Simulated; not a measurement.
Start from AlSb in the zinc blende structure (space group F-43m, No. 216; a = 6.2255 Å). Axes: x, y, z lie along the cube axes.

It is then changed as follows: tensile biaxial strain of 4.28 % in the plane normal to [001], as in epitaxy on a mismatched substrate; the out-of-plane cell vector and the atoms relax.

Levels (PAW): PBE (420 eV, spin-orbit coupling left out); r2SCAN (500 eV, without spin-orbit coupling); HSE06 (420 eV, spin-orbit coupling left out); PBE+SOC (420 eV, noncollinear with spin-orbit coupling).

One geometry, relaxed with PBE, under each level:

The valence-band top lists the three highest levels at Γ (Kramers pairs under SOC), from the VBM.

| level | band gap | lowest conduction level above the VBM at special points | valence-band top at Γ | electron mass | hole mass | pressure |
|---|---|---|---|---|---|---|
| PBE | 0.68 eV | Γ 0.68 eV; N 0.80 eV; M 0.85 eV; S₀ 1.08 eV | 0.00, -0.35, -0.35 eV | 0.051 mₑ out of plane, 0.063 mₑ in plane (at Γ) | 0.050 mₑ out of plane, 0.35 mₑ in plane (at Γ) | -1.97 GPa |
| r2SCAN | 0.94 eV | Γ 1.20 eV; N 1.14 eV; M 1.08 eV; S₀ 1.32 eV | – | 0.82 mₑ along k, 0.22 mₑ across (off the special points) | 0.078 mₑ out of plane, 0.34 mₑ in plane (at Γ) | -3.23 GPa |
| HSE06 | 1.23 eV | Γ 1.37 eV; N 1.37 eV; M 1.34 eV | – | – | – | – |
| PBE+SOC | 0.56 eV | Γ 0.56 eV; N 0.68 eV; M 0.72 eV; S₀ 0.96 eV | 0.00, -0.27, -0.83 eV | 0.046 mₑ out of plane, 0.058 mₑ in plane (at Γ) | 0.048 mₑ out of plane, 0.19 mₑ in plane (at Γ) | -1.96 GPa |

Single points use the geometry relaxed with PBE. Their cutoffs differ, which shifts pressures a little. Differences between runs with and without spin-orbit coupling are approximate. With Sb present, leaving out spin-orbit coupling can change the band edges. Effective masses come from finite differences of ±0.01 Å⁻¹. Along k means along the line from Γ to the band edge. Stability against distortions was not tested. Labels are those of the standard path for the cell's own space group.
